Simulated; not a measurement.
PbSe in the rock salt structure (space group Fm-3m, No. 225)

```yaml
crystal:
  lattice:
    - [0.00000, 3.05077, 3.05077]
    - [3.05077, 0.00000, 3.05077]
    - [3.05077, 3.05077, 0.00000]
  atoms:
    - { symbol: Se, position: [0.00000, 0.00000, 0.00000] }
    - { symbol: Pb, position: [0.50000, 0.50000, 0.50000] }
```

Calculations: PBEsol (plane waves to 420 eV, PAW, no spin-orbit coupling), earlier PAW set. k-mesh 9×9×9 (Γ-centred); smearing 0.05 eV (Fermi–Dirac).

```json
{
 "volume_per_atom": "28.39 Å³",
 "density": "8.37 g/cm³",
 "band_gap": "0.17 eV, direct at L",
 "Electron mass (principal values)": "0.069, 0.12, 0.12 mₑ",
 "Hole mass (principal values)": "0.075, 0.094, 0.094 mₑ",
 "Lowest conduction-band minima above the VBM": "L along ⟨111⟩ 0.17 eV; a point along ⟨110⟩, about 0.6 Å⁻¹ from Γ 1.04 eV",
 "total_energy": "-8591.224 eV/atom (σ→0; compares only within this code and set-up)"
}
```

With Pb present, leaving out spin-orbit coupling can change the band edges. Masses are band curvatures over ±0.01 Å⁻¹ around the edge. Stability against distortions was not tested. PbSe is a narrow-gap semiconductor in reality too, but the size of the gap here depends on the functional and on leaving out spin-orbit coupling.

The program is a code for electronic structure.
